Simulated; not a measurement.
Consider a periodic stack without vacuum, monoclinic HfO2 (0 0 1) on 4H silicon carbide (1 1 0) (film strained to the substrate, started from cuts of the bulks and a machine-learned relaxation; slabs Si36C36 and Hf20O48, which can lie off the formulas): substrate slab Si36C36, film Hf20O48, surface cells [[0, -1], [1, -1]] and [[0, -1], [2, -1]], film strained by -1.9 and +2.8 %, outermost planes CSi/CSi and O/O as cut, which need not be the usual terminations and can put a slab off its formula. Its start:

```xyz
140
Lattice="5.3591 0.0000 -0.0335 5.3591 10.1293 -0.0148 3.3806 4.2770 29.9516" Properties=species:S:1:pos:R:3 pbc="T T T"
Si     3.8582     5.3347     0.5850
Si     9.3956    10.3813     0.5926
Si     5.7749     2.8042     0.5147
Si     7.5224     7.8932     0.3639
C      4.2232     3.6215     1.0586
C      9.1254     8.6045     0.9022
C      0.2991     1.0305     0.9482
C      7.5633     6.1311     0.8183
Si     6.6535     5.2841     2.1332
Si     6.6854    10.3311     2.1623
Si     3.1327     2.7445     2.2108
Si     4.8529     7.7962     2.1311
C      6.7014     3.3779     2.1405
C      6.6518     8.4266     2.0826
C      3.1141     0.8430     2.2170
C      4.8565     5.8953     2.1532
Si     4.0052     5.2170     3.6838
Si     9.3824    10.2868     3.6810
Si     5.8150     2.6902     3.6585
Si     7.5713     7.7586     3.5959
C      4.0243     3.3244     3.8109
C      9.3693     8.3867     3.7324
C      5.8133     0.7894     3.7667
C      7.5758     5.8580     3.7361
Si     6.7092     5.1947     5.2556
Si     6.7255    10.2543     5.2728
Si     3.1364     2.6605     5.3092
Si     4.9386     7.7259     5.2428
C      6.7028     3.2956     5.2614
C      6.7315     8.3554     5.2295
C      8.5129    10.8917     5.2803
C      4.9169     5.8309     5.2530
Si     4.0625     5.1836     6.8139
Si     9.4235    10.2504     6.8071
Si     5.8490     2.6594     6.8339
Si     7.6432     7.7185     6.7717
C      4.0518     3.2846     6.8639
C      9.4378     8.3517     6.7931
C     11.2138    10.8859     6.8087
C      7.6342     5.8176     6.8028
Si     6.7930     5.2022     8.3988
Si     6.7557    10.2561     8.3916
Si     3.1820     2.6446     8.4287
Si     5.0107     7.7142     8.3519
C      6.7563     3.3005     8.3906
C      6.7994     8.3537     8.3561
C      8.5435    10.8816     8.3447
C      4.9993     5.8156     8.3142
Si     4.2083     5.1882     9.9551
Si     9.4054    10.2963     9.9728
Si     5.8721     2.6681     9.9494
Si     7.7603     7.7231     9.8819
C      4.0829     3.2976     9.9737
C      9.5264     8.3904     9.8831
C     11.1981    10.9050     9.8612
C      7.7827     5.8289     9.8822
Si     6.9911     5.2854    11.5369
Si     6.6969    10.2995    11.5079
Si     3.1471     2.6331    11.5190
Si     5.2311     7.6374    11.3132
C      6.7503     3.3725    11.5141
C      6.9629     8.4207    11.4558
C      8.4125    10.9562    11.3459
C      5.3017     5.8513    11.2063
Si     3.3122     4.8264    14.1693
Si     9.5862    10.5089    13.9596
Si     5.7048     2.5594    12.8817
Si     8.0265     7.8876    12.9611
C      3.8939     3.0782    13.2744
C      9.9297     7.6148    13.0712
C     10.9766    10.8799    12.8538
C      7.9941     6.0440    12.9864
Hf     3.3131     3.5081    16.6734
Hf     8.8120     8.6310    16.4577
Hf     6.2175     5.8688    16.6865
Hf    11.4741    10.9831    17.0093
O      5.0272     2.4951    17.1232
O      4.9140     7.4197    17.0505
O      6.8379     6.5744    18.6148
O      6.7001    11.5848    18.9249
O      7.5779     7.1336    16.0282
O      7.7381    11.8753    16.4075
O      3.4466     1.9764    14.0722
O     10.7139     7.5948    13.9648
O      7.1629     4.2879    17.8075
O      7.3383     9.3392    17.7094
O      4.4015     4.7058    18.1306
O      9.9086     9.7322    18.0814
O      4.5176     4.8729    15.3442
O     10.1017    10.1372    15.4904
O      7.4318     4.4450    15.1894
O      8.3338     9.3088    13.9654
Hf     8.9574    12.8805    21.7557
Hf     8.9797     7.8025    21.7453
Hf     8.3245     5.4341    19.5132
Hf     8.3845    10.4717    19.5421
Hf     6.2572     4.9554    22.2128
Hf     6.2556    10.0187    22.1685
Hf     5.6467     3.2742    19.1312
Hf     5.6793     8.2406    19.0800
O     10.4887    11.7249    22.3676
O      5.1043     6.6385    22.4660
O      6.9937     5.7147    24.0116
O      6.9915    10.7865    23.9615
O      7.7401     6.1763    21.3569
O      7.8212    11.1709    21.4045
O      9.4521    12.1998    19.7043
O      9.5553     7.0772    19.7479
O      7.4932     3.4392    23.0471
O      7.5032     8.5179    23.0122
O      4.7258     3.8603    23.4317
O     10.1056     8.9233    23.3717
O      4.6396     4.3121    20.7631
O      9.9672     9.3716    20.7045
O      7.1929     3.8947    20.4217
O      7.1622     8.9296    20.3672
Hf     9.0761    11.9027    27.1788
Hf     8.9057     6.9742    27.0794
Hf     8.4795     4.5226    24.8309
Hf     8.5175     9.6270    24.7369
Hf     6.3749     4.0245    27.4830
Hf     6.4447     9.2745    27.4218
Hf    11.1769    12.4485    24.3966
Hf     5.8153     7.3858    24.4563
O     10.3496    10.5538    27.8150
O      4.9030     5.5210    27.5411
O      6.6764     5.0775    29.2549
O      7.6384    10.1073    29.0658
O      7.7532     5.2964    26.6164
O      7.7850    10.4241    26.5030
O      9.7536    11.2212    25.0774
O      4.3423     6.1586    25.1202
O     13.0651    12.8603    28.2396
O      7.2838     7.6114    28.0994
O     10.3503    12.8738    28.9549
O      9.7696     7.5278    29.0353
O     10.1211    13.4424    26.1456
O     10.1726     8.4224    26.0954
O     12.6612    13.1448    25.6438
O      7.4283     8.0746    25.6047
```

The start was prepared with a machine-learned potential, and the result is one local minimum, with the in-plane cell held and forces under 0.04 eV/Å; the film can end far from its bulk form.

All values below come from PBE (plane waves to 420 eV, PAW). Scalar-relativistic, without spin–orbit coupling; the runs are not spin-polarised; PBE gaps are too small against experiment. Its k-point mesh 5×3×1, Fermi–Dirac width 0.05 eV.

Task: Predict the relaxed interface.

Result: 
```
Property                                                                                   Result
--------------------------------------------------------------------------------  ---------------
interface area                                                                            54.3 Å²
period                                                                                    29.05 Å
heights between the nearest atoms of the two slabs at the two interfaces          0.22 and 0.94 Å
O–Si contacts across the interfaces within 1.22 times the sum of covalent radii   10, mean 1.67 Å
Hf–Si contacts across the interfaces within 1.22 times the sum of covalent radii   7, mean 3.20 Å
C–O contacts across the interfaces within 1.22 times the sum of covalent radii     6, mean 1.44 Å
```
